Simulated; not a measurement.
Defect migration in K2GeF6 (P6_3mc): K vacancy, charge state -1. All values below come from PBE, PAW (plane waves to 420 eV).

72-site cell at the relaxed PBE lattice, the Γ point alone, smearing 0.01 eV, spin-restricted, no finite-size correction. Static, classical nuclei. The charge state is imposed; whether it is stable for some Fermi level was not computed. Forms of the defect that were not tried may lie lower. The start lies 0.094 eV above the lowest site run (PBE).

Barriers: single points on a 2×2×2 k-point mesh shifted by half a step along c at the bands' geometries.

The step: one K atom jumps into the vacancy from a nearby K site. Atoms about the jump, Cartesian Å from the middle of the jump, before and after:

| atom | x0 | y0 | z0 | x1 | y1 | z1 |
|---|---|---|---|---|---|---|
| K1 | 1.27 | -0.73 | -0.91 | -1.27 | 0.73 | 0.91 |
| F2 | 0.15 | 1.81 | -1.23 | 0.10 | 1.87 | -1.18 |
| F3 | -1.49 | -1.02 | -1.26 | -1.57 | -1.03 | -1.17 |
| F4 | 1.59 | 0.60 | 1.62 | 1.45 | 0.66 | 1.72 |
| F5 | 0.28 | -1.67 | 1.62 | 0.14 | -1.59 | 1.72 |
| F6 | -0.17 | -3.30 | -1.17 | -0.23 | -3.36 | -1.18 |
| F7 | 2.78 | 1.80 | -1.18 | 2.79 | 1.87 | -1.18 |
| Ge8 | 1.51 | -0.87 | 2.71 | 1.44 | -0.84 | 2.77 |
| Ge9 | 1.48 | 2.57 | -2.21 | 1.44 | 2.59 | -2.18 |
| Ge10 | -1.49 | -2.56 | -2.22 | -1.53 | -2.55 | -2.17 |
| F11 | -0.18 | 3.66 | 1.62 | -0.20 | 3.50 | 1.54 |
| F12 | -3.26 | -1.67 | 1.62 | -3.14 | -1.58 | 1.54 |
| F13 | -3.13 | 1.81 | -1.22 | -3.11 | 1.78 | -1.17 |
| F14 | 1.49 | 1.10 | -3.30 | 1.44 | 1.16 | -3.30 |
| F15 | -0.20 | -1.86 | -3.32 | -0.29 | -1.83 | -3.30 |
| F16 | 0.19 | -0.11 | 3.71 | 0.12 | -0.07 | 3.78 |
| F17 | 2.83 | -1.63 | 1.69 | 2.74 | -1.59 | 1.72 |

Task: Predict the transition state.

Result: 
```csv
atom,x,y,z
K1,-0.12,0.07,-0.03
F2,-0.19,2.08,-1.60
F3,-1.89,-0.87,-1.60
F4,1.62,0.58,1.82
F5,0.31,-1.69,1.82
F6,-0.28,-2.82,-0.92
F7,2.30,1.66,-0.92
Ge8,1.58,-0.91,2.91
Ge9,1.46,2.57,-2.25
Ge10,-1.50,-2.55,-2.25
F11,-0.28,3.53,1.51
F12,-3.20,-1.52,1.51
F13,-3.31,1.91,-0.96
F14,1.47,1.11,-3.32
F15,-0.23,-1.82,-3.32
F16,0.23,-0.13,3.84
F17,2.87,-1.66,1.85
```
It lies 0.27 eV above the start and 0.36 eV above the end. The saddle point's order was not checked, and it lies on a symmetry element of the cell, where a band can be held.
